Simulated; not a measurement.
Start from PtTe2 (space group P-3m1, No. 164; a = 4.009 Å, c = 4.960 Å; layered; relaxed with 0.1 eV smearing). Axes: x lies along a and z along c of the hexagonal cell.

The values are results of an electronic-structure code, PBEsol-D3(BJ), PAW, cutoff 420 eV, without spin-orbit coupling, not measurements.

For the base:

- Shortest interatomic distance = 2.675 Å

One thing is altered: the cell is compressed by 2.00 % along z with no lateral relaxation, atoms relaxed at fixed cell.

Problem. How does this affect the stress?

Solution. The stress (xx, yy, zz, yz, xz, xy; compression positive) amounts to (1.3, 1.3, 2.1, 0.0, 0.0, 0.0) GPa.

Problem. Predict the new largest internal atomic displacement.

Solution. The largest internal atomic displacement comes out as 0.012 Å.

Problem. What happens to the shortest interatomic distance?

Solution. The shortest interatomic distance decreases by 0.007 Å (2.675 Å → 2.668 Å).

The cells carry an imposed strain or load. Stability against distortions was not tested. The final runs are not spin-polarised.
